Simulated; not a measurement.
A structure of polar orthorhombic HfO2 with two Al and one O vacancy, 48 sites off equilibrium:

```yaml
crystal:
  lattice:
    - [10.58774, 0.00000, 0.00000]
    - [0.00000, 10.13816, 0.00000]
    - [0.00000, 0.00000, 5.10122]
  atoms:
    - { symbol: Al, position: [0.25524, 0.37105, 0.30437] }
    - { symbol: Hf, position: [0.26745, 0.86675, 0.28478] }
    - { symbol: Hf, position: [0.76612, 0.37345, 0.25486] }
    - { symbol: Hf, position: [0.76791, 0.87570, 0.25599] }
    - { symbol: Al, position: [0.50285, 0.35772, 0.68760] }
    - { symbol: Hf, position: [0.48569, 0.88158, 0.77956] }
    - { symbol: Hf, position: [0.98053, 0.36501, 0.75796] }
    - { symbol: Hf, position: [0.98861, 0.86423, 0.76462] }
    - { symbol: Hf, position: [0.23821, 0.14359, 0.78155] }
    - { symbol: Hf, position: [0.24219, 0.61734, 0.77347] }
    - { symbol: Hf, position: [0.72600, 0.13415, 0.74714] }
    - { symbol: Hf, position: [0.73203, 0.62939, 0.77609] }
    - { symbol: Hf, position: [0.02148, 0.12588, 0.27308] }
    - { symbol: Hf, position: [0.02302, 0.62840, 0.27143] }
    - { symbol: Hf, position: [0.50155, 0.14957, 0.24905] }
    - { symbol: Hf, position: [0.52046, 0.64689, 0.29640] }
    - { symbol: O, position: [0.42680, 0.97396, 0.11601] }
    - { symbol: O, position: [0.92850, 0.47561, 0.09963] }
    - { symbol: O, position: [0.92895, 0.97094, 0.10354] }
    - { symbol: O, position: [0.33576, 0.47127, 0.56226] }
    - { symbol: O, position: [0.31754, 0.97099, 0.62529] }
    - { symbol: O, position: [0.82045, 0.47578, 0.59980] }
    - { symbol: O, position: [0.82175, 0.97288, 0.60354] }
    - { symbol: O, position: [0.07533, 0.02626, 0.61140] }
    - { symbol: O, position: [0.07744, 0.52445, 0.61033] }
    - { symbol: O, position: [0.57109, 0.02689, 0.58744] }
    - { symbol: O, position: [0.56886, 0.52127, 0.61386] }
    - { symbol: O, position: [0.18199, 0.02356, 0.11761] }
    - { symbol: O, position: [0.19260, 0.50778, 0.10675] }
    - { symbol: O, position: [0.67532, 0.03598, 0.09184] }
    - { symbol: O, position: [0.66543, 0.53016, 0.11229] }
    - { symbol: O, position: [0.14676, 0.26739, 0.49320] }
    - { symbol: O, position: [0.14671, 0.75687, 0.51929] }
    - { symbol: O, position: [0.63517, 0.26739, 0.47234] }
    - { symbol: O, position: [0.64412, 0.76063, 0.51547] }
    - { symbol: O, position: [0.08831, 0.24387, 0.97881] }
    - { symbol: O, position: [0.11475, 0.75587, 0.01429] }
    - { symbol: O, position: [0.58468, 0.27275, 0.96243] }
    - { symbol: O, position: [0.61222, 0.77271, 0.02387] }
    - { symbol: O, position: [0.33923, 0.25649, 0.08098] }
    - { symbol: O, position: [0.36690, 0.71490, 0.05241] }
    - { symbol: O, position: [0.84102, 0.24669, 0.98563] }
    - { symbol: O, position: [0.85916, 0.73659, 0.00351] }
    - { symbol: O, position: [0.39929, 0.22628, 0.56794] }
    - { symbol: O, position: [0.39599, 0.74104, 0.54732] }
    - { symbol: O, position: [0.88874, 0.23803, 0.49122] }
    - { symbol: O, position: [0.89710, 0.73782, 0.49992] }
```

Calculation: PBE (plane waves to 420 eV, PAW). Spin–orbit coupling is left out. Its k-point mesh 2×2×4, Fermi–Dirac width 0.01 eV.

Problem. What forces act on the atoms (eV/Å, in the order given), and what is the pressure?

Solution. 
| atom | Fx | Fy | Fz |
|---|---|---|---|
| Al1 | -0.087 | -0.238 | 0.132 |
| Hf2 | -0.038 | -0.008 | -0.084 |
| Hf3 | 0.066 | 0.071 | -0.146 |
| Hf4 | -0.145 | -0.048 | 0.013 |
| Al5 | 0.060 | -0.106 | 0.025 |
| Hf6 | 0.131 | -0.093 | -0.055 |
| Hf7 | 0.010 | -0.029 | -0.118 |
| Hf8 | -0.050 | 0.036 | -0.100 |
| Hf9 | 0.122 | -0.020 | 0.073 |
| Hf10 | 0.007 | 0.206 | -0.131 |
| Hf11 | 0.089 | -0.175 | 0.034 |
| Hf12 | 0.070 | 0.030 | -0.126 |
| Hf13 | -0.129 | -0.185 | -0.017 |
| Hf14 | -0.130 | 0.070 | -0.009 |
| Hf15 | -0.047 | -0.368 | -0.064 |
| Hf16 | 0.255 | 0.041 | 0.122 |
| O17 | -0.087 | 0.111 | -0.024 |
| O18 | 0.006 | -0.097 | -0.009 |
| O19 | 0.084 | 0.038 | -0.036 |
| O20 | 0.132 | -0.149 | -0.206 |
| O21 | 0.066 | 0.039 | 0.030 |
| O22 | 0.054 | -0.086 | -0.029 |
| O23 | 0.037 | -0.007 | 0.026 |
| O24 | 0.040 | 0.097 | 0.004 |
| O25 | 0.008 | 0.031 | 0.020 |
| O26 | -0.052 | 0.060 | -0.117 |
| O27 | -0.010 | -0.216 | 0.153 |
| O28 | 0.000 | 0.053 | -0.066 |
| O29 | 0.122 | -0.156 | 0.057 |
| O30 | -0.076 | 0.168 | 0.031 |
| O31 | -0.245 | -0.005 | -0.015 |
| O32 | -0.079 | 0.168 | -0.047 |
| O33 | -0.002 | -0.023 | 0.120 |
| O34 | -0.131 | 0.217 | 0.148 |
| O35 | -0.048 | 0.057 | 0.033 |
| O36 | 0.116 | 0.045 | 0.197 |
| O37 | 0.065 | 0.030 | 0.055 |
| O38 | -0.083 | 0.276 | -0.075 |
| O39 | 0.021 | 0.025 | -0.042 |
| O40 | -0.031 | 0.201 | 0.021 |
| O41 | -0.026 | -0.058 | -0.138 |
| O42 | 0.032 | 0.047 | 0.099 |
| O43 | 0.033 | -0.016 | 0.077 |
| O44 | -0.001 | 0.145 | 0.092 |
| O45 | -0.097 | -0.048 | 0.064 |
| O46 | -0.004 | -0.105 | 0.001 |
| O47 | -0.031 | -0.024 | 0.030 |

Pressure: -1.40 GPa.
